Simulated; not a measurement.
**C vacancy + C vacancy + S interstitial (diamond host)**

Level of theory: PBE, PAW (plane waves to 420 eV). A 2×2×2 supercell of 64 sites was used; the energies come from a 2×2×2 shifted sampling of its zone. Sites at the start: the C site; C 1.55 Å away; midway between the emptied sites. Energies of charged states are corrected for periodic images (point charge plus alignment at distant sites). Dielectric constants: PBE linear response of the host. Host gap at this level: 4.13 eV. These values are not converged in cell size to better than tenths of an eV. PBE underestimates the host's gap, which shifts levels and can delocalise carriers. Spin–orbit coupling is left out. Each state is the lowest found from its start.

Formation energies E_f are given with the Fermi level at the valence-band maximum. Chemical conditions: host crystal and elements as references (Δμ(C) = 0.14 eV, Δμ(S) = 0.00 eV; S taken from its element, since no compound that bounds it was computed at this level; only phases computed here count, gases as isolated molecules at 0 K). Reference phases: C: graphite, S: S8 molecule in a box.

```json
[
 {"charge": "+1*", "moment (μB)": "fractional", "point group": "–", "largest move off a lattice site (Å)": "0.12", "image correction with alignment (eV)": "–", "E_f, host crystal and elements as references (eV)": "–", "above the lowest spin state (eV)": "0.00"},
 {"charge": "0", "moment (μB)": "not spin-polarised", "point group": "D3d", "largest move off a lattice site (Å)": "0.12", "image correction with alignment (eV)": "0.00", "E_f, host crystal and elements as references (eV)": "6.79", "above the lowest spin state (eV)": "0.00"},
 {"charge": "0", "moment (μB)": "0.0", "point group": "D3d", "largest move off a lattice site (Å)": "0.12", "image correction with alignment (eV)": "0.00", "E_f, host crystal and elements as references (eV)": "6.79", "above the lowest spin state (eV)": "0.00"},
 {"charge": "−1†", "moment (μB)": "fractional", "point group": "–", "largest move off a lattice site (Å)": "0.10", "image correction with alignment (eV)": "0.34", "E_f, host crystal and elements as references (eV)": "–", "above the lowest spin state (eV)": "0.00"},
 {"charge": "−2", "moment (μB)": "0.0", "point group": "D3d", "largest move off a lattice site (Å)": "0.09", "image correction with alignment (eV)": "1.48", "E_f, host crystal and elements as references (eV)": "13.29", "above the lowest spin state (eV)": "0.00"},
 {"charge": "−2", "moment (μB)": "not spin-polarised", "point group": "D3d", "largest move off a lattice site (Å)": "0.09", "image correction with alignment (eV)": "1.48", "E_f, host crystal and elements as references (eV)": "13.29", "above the lowest spin state (eV)": "0.00"}
]
```

* At this level the carrier isn't localised at the defect: at charge +1 holes occupy the valence band. Such a state is shallow or no state of the defect, and this cell gives it no level.

† Not settled in this cell, so no level is given: charge −1: fractional moment, a level filled in part.

Point groups are those of the whole cell at tolerances of 0.03 and 0.1 Å ("near" where only the looser one holds); none is given for unsettled states.

Starting moments that weren't kept: charge +1 began with 1 μB and ended with 0.5; charge 0 began with 2 μB and ended with 0.0; charge −1 began with 1 μB and ended with 0.5; charge −2 began with 2 μB and ended with 0.0.

Flagged in the runs: a doubtful potential alignment.

All states together cost very roughly 16 core-minutes.
